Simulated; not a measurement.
This concerns the formation energy of HC (Pnma) from the elements. Reaction: C (graphite) + 1/2 H2 (gas) → HC (Pnma). A negative value means that the right-hand side lies lower. The value is per atom of the solid.

HC (Pnma), 8 atoms in the cell; packed chains of trans-polyacetylene, built by hand and not matched to a measured structure; the C–C bonds relaxed to equal lengths with PBE+D3(BJ), while in the real polymer they alternate; k-point mesh 14×8×6 on the run's own vectors.
```xyz
8
Lattice="2.4666 0.0000 -0.0005 0.0000 3.9394 0.0000 -0.0016 0.0000 7.1763" Properties=species:S:1:pos:R:3 pbc="T T T"
C      1.8498     0.2476     0.2142
H      1.8500     1.0731     0.9321
C      0.6152     3.6918     6.9616
H      0.6150     2.8662     6.2437
C      1.8490     1.7221     3.8024
H      1.8491     0.8965     4.5202
C      0.6160     2.2173     3.3734
H      0.6159     3.0428     2.6555
```

C (graphite, P6₃/mmc), 4 atoms in the cell, k-point mesh 18×18×6 on the run's own vectors. Conventional cell: a = 2.465 Å, b = 2.465 Å, c = 6.742 Å, α = 90.00°, β = 90.00°, γ = 120.00°.

An isolated H2 molecule (singlet) in a box of 11 × 11 × 13 Å.

Plane-wave PAW calculations with the program, its default PAW set, cutoff 420 eV, 500 eV for r2SCAN. The structures are at rest with PBE+D3(BJ); other levels are single points on them. Neutral cells; Fermi-Dirac smearing of at most 0.05 eV in the solids, energies taken to zero width. The lattices are those relaxed with PBE+D3(BJ), so at other levels the solids can be strained, which adds to the spread. A dispersion term (D3(BJ), or D4 for r2SCAN) was computed beside these levels and is taken off wherever the name lacks it. Nuclei at rest; no vibrational terms. No structure search was made; lower ones may exist.

Q: Predict the value from r2SCAN+D4.

A: 0.02 eV/atom, for C (graphite) + 1/2 H2 (gas) → HC (Pnma).

Q: List the value at the remaining levels and say how far they part.

A: 
| Method | value (eV/atom) | less r2SCAN+D4 |
|---|---|---|
| PBE+D3(BJ) | 0.01 | -0.01 |
| r2SCAN | 0.02 | 0.00 |

The levels span only 0.01 eV/atom, too little to tell them apart.
